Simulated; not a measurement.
## Surface energy of the Lu(0001) slab, the mean of its two faces: levels of theory

Consider the surface energy of the Lu(0001) slab, the mean of its two faces. Reaction: 7 Lu (hcp) → cell A.

A: a slab of Lu (hcp, P6₃/mmc) cut along (0001), 7 atoms, hexagonal cell of 3.51 Å (10.6 Å²), symmetry P-6m2, 16.4 Å thick under 16 Å of vacuum, in-plane vectors held at the crystal's; planes from bottom to top: Lu × 7; all atoms within 0.5 Å of the crystal's sites, so no reconstruction; spin state with PBE: run without spin.

The program with PAW potentials; structures come from PBE relaxations, nuclei static, no net charge. The program runs with its default PAW set. Other levels take these structures. The lattices are those relaxed with PBE, so at other levels the solids can be strained, which adds to the spread. A dispersion term (D3(BJ), or D4 for r2SCAN) was computed beside these levels and is taken off wherever the name lacks it. The runs are scalar-relativistic, without spin-orbit coupling.

```
Level       value (J/m²)
----------  ------------
PBE                 1.15
PBE+D3(BJ)          1.41
LDA                    ?
PBEsol              1.27
RPBE                1.06
r2SCAN+D4           1.33
```

Q: Fill in the missing entries.

A: 
- LDA, value (J/m²): 1.31

The levels span 0.35 J/m², from RPBE (1.06) to PBE+D3(BJ) (1.41).

Rough cost of one single point on cell A, against PBEsol's on the same shared machine and with each level's own mesh and cutoff: r2SCAN about 2 times.
